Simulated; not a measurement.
Structures of equal composition on the (111) surface of silicon (Si plane on top): (√3x√3)R30° Al adatom at H3; (√3x√3)R30° Al adatom at T4. The slabs share one bottom face, and each structure is named by its start. These are constructed structures in small cells; real faces may alloy, dewet or reconstruct in larger ones, and not all known structures of the face are among them. Slabs of about 13 Å, Fermi-Dirac smearing of 0.025 eV. Bottom of the slabs: H caps. Relaxed from the named starts with such symmetry as they have, on meshes of like density; energies extrapolated to zero smearing; spin only where a row says so; no spin-orbit coupling, no U. Brackets mark spin-polarised runs, whose order is one that fits the cell. Where a second, spin-polarised start was run, the lower counts.

All values below come from HSE06, at the PBE geometry (plane waves to 420 eV, PAW).

Question: Rank these by energy per 1x1 cell (lowest first), as HSE06, at the PBE geometry gives it.

Answer: (√3x√3)R30° Al adatom at T4 (0.000 eV, gap 1.23 eV on the mesh), (√3x√3)R30° Al adatom at H3 (0.128 eV, gap 0.94 eV on the mesh)
